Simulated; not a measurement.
Start of a relaxation of (AlAs)7/(ZnS)7 zinc blende (110) superlattice on ZnS:

```xyz
28
Lattice="3.8493 0.0000 0.0000 0.0000 5.4433 0.0000 0.0000 0.0000 28.1218" Properties=species:S:1:pos:R:3 pbc="T T T"
Al     0.0000     0.0000     0.0000
As     1.9246     1.3608     0.0000
Al     1.9246     2.7217     2.0927
As     0.0000     4.0825     2.0927
Al     0.0000     0.0000     4.1855
As     1.9246     1.3608     4.1855
Al     1.9246     2.7217     6.2782
As     0.0000     4.0825     6.2782
Al     0.0000     0.0000     8.3710
As     1.9246     1.3608     8.3710
Al     1.9246     2.7217    10.4637
As     0.0000     4.0825    10.4637
Al     0.0000     0.0000    12.5565
As     1.9246     1.3608    12.5565
Zn     1.9246     2.7217    14.5652
S      0.0000     4.0825    14.5652
Zn     0.0000     0.0000    16.4898
S      1.9246     1.3608    16.4898
Zn     1.9246     2.7217    18.4145
S      0.0000     4.0825    18.4145
Zn     0.0000     0.0000    20.3391
S      1.9246     1.3608    20.3391
Zn     1.9246     2.7217    22.2638
S      0.0000     4.0825    22.2638
Zn     0.0000     0.0000    24.1884
S      1.9246     1.3608    24.1884
Zn     1.9246     2.7217    26.1130
S      0.0000     4.0825    26.1130
```

Computed with PBE (plane waves to 420 eV, PAW). Spin–orbit coupling is left out. Its k-point mesh 6×5×1, Fermi–Dirac width 0.01 eV.

Held fixed: cell quantities a, b, angles; free forces relaxed under 0.02 eV/Å.

Problem. What does it relax into, and how much energy is released?

Solution. The energy falls by 0.320 eV, and the end has space group Pmm2, which the start had and the run cannot lower.

```xyz
28
Lattice="3.8493 0.0000 0.0000 0.0000 5.4433 0.0000 0.0000 0.0000 28.1298" Properties=species:S:1:pos:R:3 pbc="T T T"
Al     0.0000    -0.1005    -0.0024
As     1.9246     1.3312    -0.0178
Al     1.9246     2.5612     2.0920
As     0.0000     4.0154     2.0683
Al     0.0000    -0.1502     4.1745
As     1.9246     1.2951     4.1895
Al     1.9246     2.5746     6.2800
As     0.0000     4.0201     6.2800
Al     0.0000    -0.1502     8.3855
As     1.9246     1.2951     8.3706
Al     1.9246     2.5612    10.4681
As     0.0000     4.0154    10.4918
Al     0.0000    -0.1005    12.5624
As     1.9246     1.3312    12.5779
Zn     1.9246     2.7565    14.5295
S      0.0000     4.1572    14.5737
Zn     0.0000     0.1241    16.4928
S      1.9246     1.4712    16.5098
Zn     1.9246     2.8341    18.4252
S      0.0000     4.1943    18.4140
Zn     0.0000     0.1099    20.3449
S      1.9246     1.4709    20.3449
Zn     1.9246     2.8341    22.2646
S      0.0000     4.1943    22.2758
Zn     0.0000     0.1241    24.1970
S      1.9246     1.4712    24.1801
Zn     1.9246     2.7565    26.1604
S      0.0000     4.1572    26.1161
```
